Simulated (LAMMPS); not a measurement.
Melts of Cu (fcc) cooled to 300 K at several rates.

Level of theory: classical MD, pair style eam/alloy, file CuNi.eam.alloy, run in LAMMPS.

```tsv
cooling rate (K/s)	energy above the crystal	state	density	coordination number	rough cost
3e+12	0.020 eV/atom	crystallised	8.71 g/cm³ (one sample)	12.0 (counted to 3.14 Å)	17 core-minutes
1e+13	0.068 eV/atom	partly crystallised (50% of atoms solid-like)	8.54 g/cm³ (one sample)	12.6 (counted to 3.26 Å)	12 core-minutes
1e+14	0.075 eV/atom	partly crystallised (22% of atoms solid-like)	8.52 g/cm³ (one sample)	12.9 (counted to 3.34 Å)	6 core-minutes
```

Costs are rough and include melting and analysis.

Caution: the cell keeps the atom count and shape of the starting crystal, which eases freezing.
